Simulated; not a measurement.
Consider the following.

End structure of the (110) surface of CoAl in its 1x1 cell (cut with top plane Al + Co, bottom plane Al + Co), outermost plane spacing 2.02 Å in the ideal cut:

```
CELL_PARAMETERS angstrom
      2.85195     0.00000     0.00000
      0.00000     4.03327     0.00000
      0.00000     0.00000    34.50000
ATOMIC_POSITIONS crystal
  Al 0.00000 0.50000 0.23380
  Co 0.50000 0.00000 0.23914
  Al 0.00000 0.00000 0.29512
  Co 0.50000 0.50000 0.29593
  Al 0.00000 0.50000 0.35360
  Co 0.50000 0.00000 0.35410
  Al 0.00000 0.00000 0.41223
  Co 0.50000 0.50000 0.41243
  Al 0.00000 0.50000 0.47074
  Co 0.50000 0.00000 0.47081
  Al 0.00000 0.00000 0.52926
  Co 0.50000 0.50000 0.52919
  Al 0.00000 0.50000 0.58777
  Co 0.50000 0.00000 0.58757
  Al 0.00000 0.00000 0.64640
  Co 0.50000 0.50000 0.64590
  Al 0.00000 0.50000 0.70488
  Co 0.50000 0.00000 0.70407
  Al 0.00000 0.00000 0.76620
  Co 0.50000 0.50000 0.76086
```

Model: 20-atom slab, Al10Co10, 18.1 Å thick at the start, 13x9x1 mesh, Fermi-Dirac 0.1 eV, dipole correction, all atoms relaxed; symmetry of the start imposed; no spin (magnetic order not tried), no spin-orbit, no U.

What work function of the top face does PBE run with an electronic-structure code give?

4.84 eV

What surface energy (mean of both faces) does PBE give?

2.14 J/m²
